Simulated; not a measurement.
A structure of (MgO)16/(TaN)4 rock salt (001) superlattice on MgO (TaN held in this type, which need not be the stable form) off equilibrium:

```
CELL_PARAMETERS angstrom
      3.00776     0.00000     0.00000
      0.00000     3.00776     0.00000
      0.00000     0.00000    43.11458
ATOMIC_POSITIONS crystal
  Mg 0.00000 0.00000 0.00000
  O  0.50000 0.50000 0.00000
  Mg 0.50000 0.50000 0.04933
  O  0.00000 0.00000 0.04933
  Mg 0.00000 0.00000 0.09866
  O  0.50000 0.50000 0.09866
  Mg 0.50000 0.50000 0.14799
  O  0.00000 0.00000 0.14799
  Mg 0.00000 0.00000 0.19732
  O  0.50000 0.50000 0.19732
  Mg 0.50000 0.50000 0.24665
  O  0.00000 0.00000 0.24665
  Mg 0.00000 0.00000 0.29597
  O  0.50000 0.50000 0.29597
  Mg 0.50000 0.50000 0.34530
  O  0.00000 0.00000 0.34530
  Mg 0.00000 0.00000 0.39463
  O  0.50000 0.50000 0.39463
  Mg 0.50000 0.50000 0.44396
  O  0.00000 0.00000 0.44396
  Mg 0.00000 0.00000 0.49329
  O  0.50000 0.50000 0.49329
  Mg 0.50000 0.50000 0.54262
  O  0.00000 0.00000 0.54262
  Mg 0.00000 0.00000 0.59195
  O  0.50000 0.50000 0.59195
  Mg 0.50000 0.50000 0.64128
  O  0.00000 0.00000 0.64128
  Mg 0.00000 0.00000 0.69061
  O  0.50000 0.50000 0.69061
  Mg 0.50000 0.50000 0.73994
  O  0.00000 0.00000 0.73994
  Ta 0.00000 0.00000 0.79094
  N  0.50000 0.50000 0.79094
  Ta 0.50000 0.50000 0.84363
  N  0.00000 0.00000 0.84363
  Ta 0.00000 0.00000 0.89631
  N  0.50000 0.50000 0.89631
  Ta 0.50000 0.50000 0.94899
  N  0.00000 0.00000 0.94899
```

Computed with PBE (plane waves to 420 eV, PAW). Scalar-relativistic, without spin–orbit coupling; the runs are not spin-polarised. Its k-point mesh 12×12×1, Fermi–Dirac width 0.05 eV.

### Question
What forces act on the atoms (eV/Å, in the order given), and what is the pressure?

### Answer
```tsv
atom	Fx	Fy	Fz
Mg1	0.000	0.000	0.061
O2	0.000	0.000	0.652
Mg3	0.000	0.000	0.258
O4	0.000	0.000	-0.198
Mg5	0.000	0.000	0.139
O6	0.000	0.000	-0.118
Mg7	0.000	0.000	0.079
O8	0.000	0.000	-0.070
Mg9	0.000	0.000	0.047
O10	0.000	0.000	-0.043
Mg11	0.000	0.000	0.028
O12	0.000	0.000	-0.027
Mg13	0.000	0.000	0.015
O14	0.000	0.000	-0.015
Mg15	0.000	0.000	0.005
O16	0.000	0.000	-0.005
Mg17	0.000	0.000	-0.005
O18	0.000	0.000	0.005
Mg19	0.000	0.000	-0.015
O20	0.000	0.000	0.015
Mg21	0.000	0.000	-0.028
O22	0.000	0.000	0.027
Mg23	0.000	0.000	-0.047
O24	0.000	0.000	0.043
Mg25	0.000	0.000	-0.079
O26	0.000	0.000	0.070
Mg27	0.000	0.000	-0.139
O28	0.000	0.000	0.118
Mg29	0.000	0.000	-0.258
O30	0.000	0.000	0.198
Mg31	0.000	0.000	-0.061
O32	0.000	0.000	-0.652
Ta33	0.000	0.000	3.174
N34	0.000	0.000	-1.417
Ta35	0.000	0.000	-0.950
N36	0.000	0.000	0.296
Ta37	0.000	0.000	0.950
N38	0.000	0.000	-0.296
Ta39	0.000	0.000	-3.174
N40	0.000	0.000	1.417
```

Pressure: 4.97 GPa.
